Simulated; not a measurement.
We consider Al4C3 (R-3m, No. 166), described by BLYP (plane waves, PAW).

Numerical settings: plane-wave cutoff 520 eV, 12×12×12 k mesh, Fermi–Dirac smearing 0.01 eV, scalar-relativistic PAW data made under PBE.

Cell (relaxed at this level):

```cif
data_C9Al12
_chemical_formula_sum 'Al12 C9'
_space_group_name_H-M_alt 'R-3m :H'
_space_group_IT_number 166
_space_group_name_Hall '-R 3 2"'
_cell_length_a 3.37021
_cell_length_b 3.37021
_cell_length_c 25.30805
_cell_angle_alpha 90.000
_cell_angle_beta 90.000
_cell_angle_gamma 120.000
loop_
_atom_site_label
_atom_site_type_symbol
_atom_site_symmetry_multiplicity
_atom_site_Wyckoff_symbol
_atom_site_fract_x
_atom_site_fract_y
_atom_site_fract_z
_atom_site_occupancy
Al1 Al 6 c 0.00000 0.00000 0.12981 1
Al2 Al 6 c 0.00000 0.00000 0.29351 1
C1 C 6 c 0.00000 0.00000 0.21701 1
C2 C 3 a 0.00000 0.00000 0.00000 1
```
(The calculation used a cell of 7 atoms; values per cell refer to that cell.)

**Question.** Estimate the pressure derivative B′ of the bulk modulus, smallest direct gap on the k points sampled, band gap and direct gap at Γ that the calculation returns.

**Answer.** 
pressure derivative B′ of the bulk modulus: 4.0
smallest direct gap on the k points sampled: 2.32 eV
band gap: 1.64 eV (indirect)
direct gap at Γ: 2.95 eV

Note: the bulk modulus comes from volumes at which shape and atoms were relaxed.

Computed values are for the static lattice.

The result took about 9 core-minutes (a rough figure).

The program is a code for electronic structure.
